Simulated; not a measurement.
Data:

Host crystal: wurtzite ZnO, with a band gap (PBE, scalar-relativistic without spin-orbit coupling).

End structure of Cl on the 1x1 (10-10) surface of wurtzite ZnO (cut with top plane O + Zn), one in a 2x1 cell, started at the site 'over O at depth 0.9 Å':

```xyz
33
Lattice="6.5590 0.0000 0.0000 0.0000 5.2938 0.0000 0.0000 0.0000 28.5000" Properties=species:S:1:pos:R:3 pbc="T T T"
O      1.6397     1.9980     9.5337
O      4.9192     1.9980     9.5337
Zn     1.6397     5.4592     9.8703
Zn     4.9192     5.4592     9.8703
O      0.0000     4.6170    10.4747
O      3.2795     4.6170    10.4747
Zn     0.0000     2.6193    10.3425
Zn     3.2795     2.6193    10.3425
O      0.0000     1.9680    12.3364
O      3.2795     1.9680    12.3364
Zn     0.0000     5.2726    12.4339
Zn     3.2795     5.2726    12.4339
O      1.6397     4.6064    13.3227
O      4.9192     4.6064    13.3227
Zn     1.6397     2.5965    13.2567
Zn     4.9192     2.5965    13.2567
O      1.5915     1.9669    15.1695
O      4.9675     1.9669    15.1695
Zn     1.6205     5.2607    15.2333
Zn     4.9384     5.2607    15.2333
O      0.0000     4.6046    16.1476
O      3.2795     4.5962    16.0642
Zn     0.0000     2.5982    16.2442
Zn     3.2795     2.6096    16.0283
O      0.0000     1.9333    18.1978
O      3.2795     1.8727    17.8259
Zn     0.0000     5.2129    18.1316
Zn     3.2795     5.2078    18.0412
O      1.6529     4.5081    18.7519
O      4.9061     4.5081    18.7519
Zn     1.7594     2.5933    18.9706
Zn     4.7996     2.5933    18.9706
Cl     3.2795     2.2139    20.7512
```

Set-up: 33 atoms, 9.4 Å thick at the start under the adsorbate (thin: gaps and levels are the slab's own); mesh 3x4x1; 0.01 eV smearing; dipole correction on; single point; on the structure that PBE left under its start's symmetry; spin-polarised, ending with about 0.8 μB a cell, a value that depends on the mesh; orders that need a larger cell were not tried, no spin-orbit, no U, no dispersion correction. The slab shows no gap over 0.04 eV on its mesh. The program's check for a lower electronic state was not made. It is one chosen start, not shown to be the lowest state of the adsorbate.

A negative adsorption energy means that the adsorbate is more stable on the surface than in its reference.

Question: What adsorption energy against ½ Cl2(g) at the same level does r2SCAN, at the PBE geometry and the start's symmetry give?

Answer: -0.48 eV

Question: What is the computed change of the step from the bottom to the top vacuum level, against the clean slab (r2SCAN, at the PBE geometry and the start's symmetry)?

Answer: 1.40 eV
